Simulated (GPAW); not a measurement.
Input and output of a self-consistent single point for a (100) slab of Au (cut from a parent of space group no. 225; 4 atoms in the cell) (GPAW).

Level of theory: PBEsol, GPAW PAW datasets PBEsol (made by gpaw-setup) (plane waves; GPAW 25.7.0).

```yaml
crystal:
  lattice:
    - [2.96901, 0.00000, 0.00000]
    - [-2.96901, 2.96901, 0.00000]
    - [0.00000, 0.00000, 22.25690]
  atoms:
    - { symbol: Au, position: [0.00000, 0.00000, 0.45315] }
    - { symbol: Au, position: [0.00000, 0.50000, 0.35944] }
    - { symbol: Au, position: [0.00000, 0.00000, 0.64056] }
    - { symbol: Au, position: [0.00000, 0.50000, 0.54685] }
```

Reference input (self-consistent single point, DFT PBE, plane waves, GPAW PAW datasets PBE (gpaw-data 1.0.1)): mode = pw; ecut = 550 eV; xc = PBE; kpts = 10 10 1; mesh shift (steps) = 0 0 0; occupations.name = methfessel-paxton; occupations.width = 0.136 eV; occupations.order = 0; nbands = -8; symmetry.symmorphic = false; symmetry.tolerance = 0.0005; maxiter = 100. This run's input differs from it in these lines:

```diff
@@ -15,3 +15,3 @@
 calc = GPAW(mode=PW(550),
-            xc='PBE',
+            xc='PBEsol',
             kpts={'size': (10, 10, 1), 'gamma': True},
```

Its files differ too (potentials: GPAW PAW datasets PBEsol (made by gpaw-setup)).

The program printed (abridged):

```
     iter     time        total  log10-change:
                         energy   eigst   dens
iter:   1 --:--:--   -14.990331
iter:   2 --:--:--   -14.723529   -1.91  -1.31
iter:   3 --:--:--   -13.987796   -1.60  -1.35
iter:   4 --:--:--   -13.846175   -2.08  -1.63
iter:   5 --:--:--   -13.855154   -2.27  -1.87
iter:   6 --:--:--   -13.845731c  -3.03  -2.10
iter:   7 --:--:--   -13.827777   -2.76  -2.32
iter:   8 --:--:--   -13.827346c  -4.20  -2.63
iter:   9 --:--:--   -13.826782c  -4.63  -2.64
iter:  10 --:--:--   -13.827309c  -5.02  -2.68
iter:  11 --:--:--   -13.824344c  -3.67  -2.62
iter:  12 --:--:--   -13.823286c  -3.98  -2.95
iter:  13 --:--:--   -13.822619c  -4.40  -2.99
iter:  14 --:--:--   -13.822661c  -5.55  -3.49
iter:  15 --:--:--   -13.822649c  -6.62  -3.55
iter:  16 --:--:--   -13.822609c  -5.41  -3.57
iter:  17 --:--:--   -13.822632c  -5.81  -3.82
iter:  18 --:--:--   -13.822627c  -7.60c -4.36c
Converged after 18 iterations.

Dipole moment: (0.000000, -0.000000, 0.000000) |e|*Ang

Energy contributions relative to reference atoms: (reference = -2065822.622890)

Kinetic:        -61.427684
Potential:      +51.267862
External:        +0.000000
XC:              -4.147763
Entropy (-ST):   -0.014034
Local:           +0.491975
SIC:             +0.000000
--------------------------
Free energy:    -13.829644
Extrapolated:   -13.822627

Showing only first 2 kpts
 Kpt  Band  Eigenvalues  Occupancy
  0    20     -1.87191    2.00000
  0    21     -1.76468    2.00000
  0    22     -1.76468    2.00000
  0    23     -0.33790    1.99905

  1    20     -2.08147    2.00000
  1    21     -1.78011    2.00000
  1    22     -1.64660    2.00000
  1    23      0.32951    0.00028

Fermi level: -0.01999

No gap
No difference between direct/indirect transitions
Energy (eV): -13.822627

Forces in eV/Ang:
  0 Au    0.00000    0.00000   -0.07819
  1 Au   -0.00000    0.00000    0.60819
  2 Au   -0.00000    0.00000   -0.60819
  3 Au    0.00000    0.00000    0.07819

Stress tensor:
     0.031333    -0.000000    -0.000000
    -0.000000     0.031333     0.000000
    -0.000000     0.000000     0.018749
Stress (GPa, Voigt): [ 5.0201  5.0201  3.0039  0.     -0.     -0.    ]
```

The run converged in 18 iterations. GPAW prints stress with tension positive. Against the reference run the largest force goes from 0.198 to 0.608 eV/Å.

The starting cell comes from a database of computed structures (which also holds hypothetical and non-ambient phases and stackings), without a prior relaxation at this level. The slab is cut from that crystal, and its faces are unrelaxed. Its lattice was rescaled in the plane by a random factor within 2.5 % of one.

Cost on one core of a shared machine: roughly 5 min.
